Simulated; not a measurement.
## ZnF2: pressure series

Take ZnF2 in the rutile structure (space group P4_2/mnm, No. 136; a = 4.801 Å, c = 3.175 Å) as the base.

Cell and atoms are relaxed at each pressure.

Calculations: PBE (PAW; 420 eV plane waves; without spin-orbit coupling).

Computed cases, in order: pressure −2 GPa; pressure −1 GPa; 0 GPa (base); pressure 0.9 GPa; pressure 2.1 GPa; pressure 4.5 GPa; pressure 9 GPa; pressure 15 GPa; pressure 22.5 GPa; pressure 30 GPa.

Q: Between which two neighbouring cases does the gap turn between direct and indirect?

A: Between 0 GPa (base) (3.52 eV, indirect, R → Γ) and pressure 0.9 GPa (3.53 eV, direct at Γ). The whole series: pressure −2 GPa: 3.49 eV, indirect, R → Γ; pressure −1 GPa: 3.51 eV, indirect, R → Γ; 0 GPa (base): 3.52 eV, indirect, R → Γ; pressure 0.9 GPa: 3.53 eV, direct at Γ; pressure 2.1 GPa: 3.53 eV, direct at Γ; pressure 4.5 GPa: 3.54 eV, direct at Γ; pressure 9 GPa: 3.58 eV, direct at Γ; pressure 15 GPa: 3.63 eV, direct at Γ; pressure 22.5 GPa: 3.70 eV, direct at Γ; pressure 30 GPa: 3.76 eV, direct at Γ.

Load acts through the strain it causes; cell and atoms are relaxed under it. Whether these cells are dynamically stable was not tested. No other phases were tried under pressure.
